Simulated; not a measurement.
**In on the Li site in ferroelectric LiNbO3**

Calculation: PBE, PAW (plane waves to 420 eV). Cell: 120 sites, 2×2×1 repeats of a cell of 30 atoms; final energies on a 2×2×2 Γ-centred mesh. Site at the start: the Li site. Charged cells carry a point-charge image correction with potential alignment at far atoms. Dielectric constants: PBE linear response of the host. Host gap at this level: 3.53 eV. These values are not converged in cell size to better than tenths of an eV. The semilocal functional narrows the gap, so deep levels can fall outside it. Spin–orbit coupling is left out. Each state is the lowest found from its start.

Charges with a result: +2, +1, 0. Others weren't obtained, and one of them could lie lower, also by skipping a charge.

| charge | moment (μB) | point group | largest move off a lattice site (Å) | image correction with alignment (eV) |
|---|---|---|---|---|
| +2 | not spin-polarised | C3 | 0.14 | 0.54 |
| +1 | 1.0 | – | 0.17 | 0.25 |
| 0† | not spin-polarised | – | 0.19 | 0.00 |

† Not settled in this cell, so no level is given: charge 0: carriers not clearly localised.

Point groups are those of the whole cell at tolerances of 0.03 and 0.1 Å ("near" where only the looser one holds); a dash means that none was assigned.

Transition levels above the valence-band maximum: ε(+2/+1) = 3.30 eV. This is so near the conduction-band edge (gap 3.53 eV) that, within the cell-size error, it doesn't show whether the defect binds the electron of the +1 state. With a charge missing or unsettled, these needn't be thermodynamic levels.

Flagged in the runs: a host whose relaxation on this sampling wasn't shown to rest, a strain field that reaches the edge of the cell.

All states together cost around 5 core-hours (rough).
